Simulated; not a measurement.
Band offset of MgSe/KF (001) on MgSe by the potential line-up, from a (001) superlattice of 6 layers of MgSe and 6 of KF (both in the rock salt type), in-plane lattice that of MgSe; the cell holds Mg6Se6K6F6. Offsets are the edge of KF less that of MgSe.

Methods: PBE (plane waves to 420 eV, PAW); HSE06 (plane waves to 420 eV, PAW). Geometries and values that name no level are of the first. Spin–orbit coupling is left out; PBE gaps are too small against experiment. Its k-point mesh 6×6×1, Fermi–Dirac width 0.01 eV. HSE06 ran on meshes of its own (4×4×1, 5×5×4); its edges and gaps are taken over the mesh and over extra points off it, mostly where PBE has its edges.

| quantity (eV) | MgSe | KF |
|---|---|---|
| valence edge over the bulk's mean potential (HSE06) | 2.029 | -3.191 |
| conduction edge over the same (HSE06) | 4.648 | 4.603 |

In the superlattice the mean electrostatic potential energy in KF lies +0.360 eV against that in MgSe (PBE).

**Question.** Work out the offsets and the type of alignment.

**Answer.** Valence: -3.191 − (2.029) + (+0.360) = -4.86 eV. Conduction: 4.603 − (4.648) + (+0.360) = +0.31 eV. The junction is type I (straddling).
